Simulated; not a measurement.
Partial pair distribution functions of a relaxed model of amorphous Hf18O39Lu2, broadened by 0.06 Å; density 9.05 g/cm³. Level of theory: PBE, scalar-relativistic without spin-orbit coupling (plane waves to 420 eV, PAW).

A CHGNet melt-quench gave the starting glass, which DFT then relaxed. O atoms were pushed apart under 1.9 Å during the dynamics, to hinder bonds among them. The hot cell started wider than the set density and was brought back towards it in steps. It is the lowest in DFT energy of 2 quenches. It is a model cell: composition and starting density were chosen by hand, and all elements were melted together. No dispersion term was used. Its density ended at the set value of 9.05 g/cm³. The quench (nominally 380 K/ps over its main leg) was far faster than any real one, so the model tends to hold more defects than a real film. One small periodic cell is one sample of the glass; other quenches scatter about these values. The volume was held where the preparation left it and the shape relaxed, at a PBE pressure of 0.0 GPa.

| r (Å) | g Hf-O | g O-Lu | g Hf-Hf | g O-O |
|---|---|---|---|---|
| 1.80 | 0.01 | 0.00 | 0.00 | 0.00 |
| 1.90 | 0.69 | 0.01 | 0.00 | 0.00 |
| 2.00 | 4.69 | 0.73 | 0.00 | 0.00 |
| 2.10 | 8.09 | 4.98 | 0.00 | 0.00 |
| 2.20 | 5.15 | 5.40 | 0.00 | 0.00 |
| 2.30 | 2.02 | 4.47 | 0.00 | 0.01 |
| 2.40 | 0.67 | 1.64 | 0.00 | 0.30 |
| 2.50 | 0.18 | 0.91 | 0.00 | 1.37 |
| 2.60 | 0.25 | 0.59 | 0.00 | 2.32 |
| 2.70 | 0.20 | 0.04 | 0.00 | 2.29 |
| 2.80 | 0.23 | 0.00 | 0.00 | 2.42 |
| 2.90 | 0.09 | 0.00 | 0.14 | 2.30 |
| 3.00 | 0.09 | 0.00 | 0.27 | 1.77 |
| 3.10 | 0.12 | 0.01 | 0.39 | 1.28 |
| 3.20 | 0.18 | 0.29 | 1.13 | 1.26 |
| 3.30 | 0.35 | 0.45 | 2.55 | 1.47 |
| 3.40 | 0.35 | 0.63 | 3.65 | 0.96 |
| 3.50 | 0.42 | 0.61 | 3.36 | 0.66 |
| 3.60 | 0.73 | 0.19 | 2.15 | 0.65 |
| 3.70 | 0.99 | 1.17 | 1.48 | 0.84 |
| 3.80 | 1.09 | 1.71 | 2.35 | 0.86 |
| 3.90 | 0.93 | 1.75 | 2.38 | 0.65 |
| 4.00 | 1.01 | 0.83 | 1.46 | 0.79 |
| 4.10 | 1.23 | 0.34 | 1.17 | 1.01 |
| 4.20 | 1.14 | 0.81 | 0.54 | 1.06 |
| 4.30 | 1.23 | 0.74 | 0.51 | 0.89 |
| 4.40 | 1.53 | 1.62 | 0.28 | 0.76 |
| 4.50 | 1.64 | 1.65 | 0.32 | 0.58 |

Within 2.90 Å each Hf has 6.56 O neighbours on average.
